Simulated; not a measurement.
A 120-atom cell of extra electron seeded on Nb in ferroelectric LiNbO3, charge −1, off equilibrium (a step of a relaxation). Calculation: PBE, PAW (plane waves to 420 eV). Γ-point k-points, spin-polarised from a moment of 1 μB. The relaxation began from host sites, with small random moves. The electron doesn't stay on the seeded Nb: by the end it is spread over many Nb atoms, so this is no small polaron, and the energy released is largely that of the random moves.

```
120
Lattice="-5.191 8.990 0.000 10.381 0.000 0.000 0.000 0.000 -14.015" Properties=species:S:1:pos:R:3 pbc="T T T"
Li    -0.005    -0.026    -3.002
Li     0.008    -0.051   -10.153
Li     2.558     1.446    -5.447
Li     2.619     1.539   -12.361
Li    -0.001     2.957    -0.729
Li     0.007     3.005    -7.725
Nb    -0.025     0.008    -7.056
Nb     0.001    -0.002   -13.987
Nb     2.581     1.525    -2.365
Nb     2.650     1.467    -9.317
Nb     0.005     2.985    -4.699
Nb     0.003     2.988   -11.637
O      1.924     0.083    -3.815
O      3.197     0.045   -10.776
O      1.710     0.151    -8.300
O      3.615     0.213    -1.458
O      0.945     1.287    -1.445
O      4.341     1.307    -8.505
O     -0.628     1.532   -13.074
O      0.597     1.609    -6.182
O      0.992     1.668   -10.698
O      4.194     1.664    -3.789
O      1.675     2.792    -3.836
O      3.564     2.784   -10.761
O      1.998     3.017    -8.452
O      3.223     3.066    -1.477
O     -1.639     3.194    -6.077
O      1.606     3.168   -13.078
O     -0.934     4.258   -13.109
O      0.946     4.289    -6.146
Li     5.157    -0.024    -2.969
Li     5.185    -0.005   -10.167
Li     7.800     1.459    -5.333
Li     7.757     1.510   -12.455
Li     5.191     2.975    -0.724
Li     5.196     3.041    -7.759
Nb     5.187     0.004    -7.058
Nb     5.183    -0.005   -14.009
Nb     7.802     1.483    -2.332
Nb     7.766     1.506    -9.367
Nb     5.201     2.980    -4.679
Nb     5.202     3.005   -11.692
O      7.066     0.045    -3.704
O      8.412     0.059   -10.811
O      6.814     0.154    -8.474
O      8.819     0.159    -1.431
O      6.170     1.302    -1.381
O      9.472     1.279    -8.498
O      4.535     1.522   -13.098
O      5.819     1.536    -6.157
O      6.218     1.674   -10.805
O      9.401     1.677    -3.750
O      6.864     2.769    -3.811
O      8.724     2.808   -10.761
O      7.131     3.031    -8.457
O      8.457     3.037    -1.459
O      3.591     3.125    -6.125
O      6.780     3.180   -13.135
O      4.247     4.289   -13.144
O      6.083     4.285    -6.153
Li    -2.596     4.467    -3.097
Li    -2.622     4.553   -10.063
Li     0.000     5.990    -5.404
Li     0.029     5.961   -12.395
Li    -2.573     7.527    -0.834
Li    -2.575     7.428    -7.675
Nb    -2.628     4.502    -6.989
Nb    -2.566     4.487   -14.040
Nb    -0.009     5.965    -2.364
Nb     0.009     5.990    -9.331
Nb    -2.607     7.519    -4.666
Nb    -2.579     7.480   -11.731
O     -0.639     4.556    -3.836
O      0.655     4.532   -10.767
O     -1.014     4.679    -8.438
O      1.007     4.665    -1.437
O     -1.683     5.757    -1.490
O      1.647     5.772    -8.431
O     -3.212     6.043   -13.175
O     -2.009     6.051    -6.110
O     -1.586     6.169   -10.792
O      1.550     6.165    -3.775
O     -0.972     7.308    -3.777
O      0.932     7.267   -10.804
O     -0.636     7.558    -8.495
O      0.604     7.512    -1.432
O     -4.288     7.693    -6.066
O     -1.020     7.651   -13.133
O     -3.526     8.799   -13.128
O     -1.674     8.725    -6.172
Li     2.630     4.519    -3.088
Li     2.616     4.430   -10.040
Li     5.092     6.029    -5.398
Li     5.215     5.941   -12.436
Li     2.558     7.498    -0.813
Li     2.632     7.431    -7.638
Nb     2.623     4.481    -6.999
Nb     2.583     4.488   -14.019
Nb     5.205     5.993    -2.327
Nb     5.200     6.002    -9.382
Nb     2.555     7.526    -4.638
Nb     2.582     7.494   -11.702
O      4.578     4.539    -3.812
O      5.832     4.541   -10.783
O      4.184     4.689    -8.461
O      6.203     4.643    -1.474
O      3.557     5.787    -1.459
O      6.834     5.784    -8.451
O      1.952     6.037   -13.148
O      3.242     6.013    -6.088
O      3.563     6.171   -10.773
O      6.767     6.197    -3.785
O      4.191     7.290    -3.732
O      6.114     7.250   -10.861
O      4.585     7.617    -8.498
O      5.849     7.520    -1.417
O      1.039     7.689    -6.131
O      4.188     7.664   -13.108
O      1.651     8.763   -13.116
O      3.556     8.820    -6.012
```

**Question.** Which atoms (counted from 1) feel the largest forces, and how much energy is released by the end of this relaxation?

**Answer.** 
```csv
atom,Fx,Fy,Fz,size (eV/Å)
Nb40,0.72,-0.30,0.53,0.94
Nb10,-0.72,-0.37,0.24,0.84
O15,0.05,0.53,-0.60,0.80
O115,0.00,-0.69,-0.13,0.70
O48,-0.60,0.28,-0.17,0.68
Nb101,0.44,0.15,-0.49,0.67
```
Relaxation lowers the energy by 0.55 eV.
